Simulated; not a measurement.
The reference is Bi₂Te₃ in the Bi2Te3 type structure (space group R-3m, No. 166; a = 4.387 Å, c = 30.286 Å (hexagonal axes)).

Levels (PAW): PBE-D3(BJ) (420 eV, scalar-relativistic without spin-orbit coupling); r2SCAN (500 eV, no spin-orbit coupling); HSE06 (420 eV, no SOC).

At the geometry relaxed with PBE-D3(BJ), these levels gave the following band gaps, in shuffled order: (a) 0.26 eV, (b) 0.61 eV, (c) 0.49 eV.

### Question
Match each gap to its level.

### Answer
(a) PBE-D3(BJ); (b) HSE06; (c) r2SCAN.

Single points use the geometry relaxed with PBE-D3(BJ). Spin-orbit coupling, missing from the scalar runs, can matter with Bi and Te. Whether these cells are dynamically stable was not tested. Bi2Te3 really is a narrow-gap semiconductor, and spin-orbit coupling inverts its band edges at Γ, so these gaps show how the functionals differ and should not be compared with measurement.
